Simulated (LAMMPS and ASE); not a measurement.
Interatomic potentials scored against PBE on 5 thermal frames of Ge3Si melt or glass, 64 atoms, from DFT MD at 680 K and 0 GPa (started from the quench; this is far below melting, so the frames show a glass or deeply supercooled melt, not an equilibrium liquid).

Reference: DFT, PBE, plane waves, the unnamed code's default PAW set, run with the unnamed code at one k-point, whose own sampling error enters the misses (most for metals); rms force 0.54 eV/Å, static pressure -0.2 GPa, which carries the basis error of a finite cutoff. Potentials ran in LAMMPS and ASE. The MPtrj networks were trained on PBE and PBE+U, and their training set holds relaxations of crystals, many of these compositions among them. Potentials trained on another functional, or fitted to measurement, also carry the gap between that and the reference.

- SevenNet-0: SevenNet-0, trained on MPtrj
- CHGNet 0.3.0: CHGNet 0.3.0, trained on MPtrj (PBE and PBE+U)
- CHGNet r2SCAN: CHGNet transfer-learned on r2SCAN data
- SiCGe.tersoff-Si(D)-Ge: classical MD, LAMMPS pair style tersoff, file SiCGe.tersoff (SiCGe.tersoff-Si(D)-Ge)
- SevenNet-l3i5: SevenNet-l3i5, trained on MPtrj

```csv
potential,force RMSE (eV/Å),RMSE over rms force,force correlation,relative energy RMSE (meV/atom),static pressure miss (GPa)
SevenNet-l3i5,0.21,0.38,0.92,7.0,-1.5
SevenNet-0,0.23,0.42,0.91,11,-1.2
CHGNet 0.3.0,0.29,0.53,0.87,5.1,-1.4
CHGNet r2SCAN,0.40,0.73,0.69,14,-3.4
SiCGe.tersoff-Si(D)-Ge,1.6,2.95,0.61,44,-9.6
```
